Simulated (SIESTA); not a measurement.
**Variants of one calculation on a (110) slab of CdPd2O3 (cut from a parent of space group no. 123; 24 atoms in the cell)**

```
CELL_PARAMETERS angstrom
      4.24488     0.00000     0.00000
      0.00000     6.57747     0.00000
      0.00000     0.00000    21.44990
ATOMIC_POSITIONS crystal
  Cd 0.00000 0.48178 0.30936
  Cd 0.00000 0.98178 0.46187
  Cd 0.00000 0.48178 0.61438
  Cd 0.00000 0.98178 0.76690
  Pd 0.50000 0.73178 0.23310
  Pd 0.50000 0.23178 0.23310
  Pd 0.50000 0.23178 0.38561
  Pd 0.50000 0.73178 0.38561
  Pd 0.50000 0.73178 0.53813
  Pd 0.50000 0.23178 0.53813
  Pd 0.50000 0.23178 0.69064
  Pd 0.50000 0.73178 0.69064
  O  0.00000 0.73178 0.23310
  O  0.00000 0.23178 0.23310
  O  0.50000 0.48178 0.30936
  O  0.00000 0.23178 0.38561
  O  0.00000 0.73178 0.38561
  O  0.50000 0.98178 0.46187
  O  0.00000 0.73178 0.53813
  O  0.00000 0.23178 0.53813
  O  0.50000 0.48178 0.61438
  O  0.00000 0.23178 0.69064
  O  0.00000 0.73178 0.69064
  O  0.50000 0.98178 0.76690
```

Base run A: SIESTA 5.4.2 with GGA PBE, numerical atomic orbitals DZP, PseudoDojo PBE standard norm-conserving potentials (rewritten from UPF to PSML), self-consistent single point.

Its settings: XC.functional = GGA; XC.authors = PBE; potentials = PseudoDojo PBE standard; PAO.BasisSize = DZP; PAO.EnergyShift = 0.01 Ry; MeshCutoff = 350 Ry; kgrid.MonkhorstPack = 5 4 1; OccupationFunction = FD; ElectronicTemperature = 100 meV; MaxSCFIterations = 150; SCF.Mixer.Method = Broyden; SCF.Mixer.Weight = 0.1; SCF.Mixer.History = 8; SCF.DM.Tolerance = 1.0E-04.

The starting cell comes from a database of computed structures (which also holds hypothetical and non-ambient phases and stackings), without a prior relaxation at this level. The slab is cut from that crystal, and its faces are unrelaxed. Its lattice was rescaled in the plane by a random factor within 2.5 % of one. Spin polarisation is off. The two faces of this cut differ, and only run B used a dipole correction. Values carry the incompleteness of an atom-centred basis. In the base run, forces exceed 1 eV/Å.

ΔF is the free energy per atom less that of run A. 

```csv
run,change,ΔF (meV/atom),largest force (eV/Å),k-points
A,base,0.00,1.179,11
B,vacuum of 18 angstrom (first run: 10 Å); Slab.DipoleCorrection: default → vacuum,1.20,1.093,11
C,kgrid.MonkhorstPack: 5 4 1 → 4 3 1 shifted by 0.5 0.5 0.0,10.4,1.168,6
D,vacuum of 22 angstrom (first run: 10 Å),0.69,1.130,11
E,lattice scaled in the plane by 0.985,-11.6,1.051,11
F,MeshCutoff: 350 Ry → 800 Ry,0.24,1.174,11
G,Diag.Algorithm: default → QR,0.00,1.179,11
H,SCF.DM.Tolerance: 1.0E-04 → 1.0E-02,0.00,1.179,11
```

Run F against A: The free energy hardly moves (within 1 meV/atom) and the largest force moves little (1.179 to 1.174 eV/Å).

Run C against A: The free energy goes up by 10.4 meV/atom and the largest force goes from 1.179 to 1.168 eV/Å.
